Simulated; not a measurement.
Band-edge transport in semiconductors and insulators: PbS (Cmcm) under several functionals (unnamed code without spin-orbit coupling). The PBE cell:

PbS is taken in the orthorhombic space group Cmcm (No. 63), Pearson symbol oS8. Cell: a = 4.1931 Å, b = 12.2369 Å, c = 4.2959 Å, α = 90.00°, β = 90.00°, γ = 90.00°. Pb on 4c sees 1 S at 2.708 Å and 4 S at 3.005 Å (square pyramidal). S on 4c has 1 Pb at 2.708 Å and 4 Pb at 3.005 Å (square pyramidal). (Neighbours: up to the widest gap in distance over summed covalent radii, below 1.35, at either atom; cation-cation and far metal-metal contacts left out.)
(The calculation used a cell of 4 atoms; values per cell refer to that cell.)

| Functional | cell relaxed with | volume (Å³/atom) | band gap | electron conductivity mass | hole conductivity mass | Seebeck coefficient, n-type 1e19 cm⁻³ |
|---|---|---|---|---|---|---|
| PBE | PBE | 27.55 | 1.15 eV | 0.29 mₑ | 0.27 mₑ | -354 μV/K |
| PBEsol | PBEsol | 25.15 | 0.95 eV | 0.21 mₑ | 0.22 mₑ | -303 μV/K |

For the band gap, PBE gives 1.15 eV and PBEsol 0.95 eV: PBE lies 21 % above.

Masses are for dilute carriers at 300 K, harmonic means over directions unless an axis is named. Seebeck coefficients are for the stated density at 300 K, with one relaxation time for all states and whether or not that doping can be reached. Spin-orbit coupling is left out; without it the gap and masses of crystals with these elements can be far off.

PbS (Cmcm) is not the form stable at room temperature and pressure; it is a metastable, high-pressure, high- or low-temperature or hypothetical form.
